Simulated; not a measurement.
System: Li2O2 (P6₃/mmc, No. 194). Method: PBEsol (plane waves, PAW).

Settings: plane-wave cutoff 500 eV, 18×18×6 k mesh (along the axes of the cell as run), gaussian smearing 0.02 eV, scalar-relativistic PAW data made under PBE.

Cell (relaxed at this level):

LiO is taken in the hexagonal space group P6₃/mmc (No. 194), Pearson symbol hP8. Conventional cell: a = 3.1228 Å, b = 3.1228 Å, c = 7.5647 Å, α = 90.00°, β = 90.00°, γ = 120.00°. Li1 on 2a is surrounded by 6 O at 2.128 Å (octahedral). Li2 on 2c has 6 O at 1.957 Å. O on 4f is surrounded by 1 O at 1.523 Å and 3 Li at 1.957 Å and 3 Li at 2.128 Å. (Neighbours: up to the widest gap in distance over summed covalent radii, below 1.35, at either atom; cation-cation and far metal-metal contacts left out.)

Q: Estimate the band gap that the calculation returns.

A: 
band gap: 2.20 eV (on the SCF k mesh)

Note: the relaxation could not lower the start's symmetry, so the cell can be a saddle point above a distorted one.

Cost on a shared machine: around 60 core-seconds (rough).
